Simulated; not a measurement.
Start from Cs2SnI6 (space group Fm-3m, No. 225; a = 12.0329 Å). Axes: x, y, z lie along the cube axes.

All numbers come from PBE, spin-orbit coupling left out, earlier PAW set.

One thing is altered: uniaxial stress, 8 GPa compression along z, with the cell and atoms free to relax against it.

### Question
How does this affect the valley order?

### Answer
The valley order (the lowest conduction-band minima on the path, energy above the VBM, named in the base's zone) comes out as X along [001] 0.28 eV; Γ 0.43 eV; X along [100] 0.47 eV.

With I present, leaving out spin-orbit coupling can change the band edges. The levels and masses belong to the bands next to the band gap. Load acts through the strain it causes; cell and atoms are relaxed under it. Beyond what the load breaks, stability against distortions was not tested. Under uniaxial stress, 8 GPa compression along z atoms moved by over 0.3 Å (layers or molecules slid or turned), so the response is not a plain elastic one. Under uniaxial stress, 8 GPa compression along z the cell changed shape so far that it is another structure.
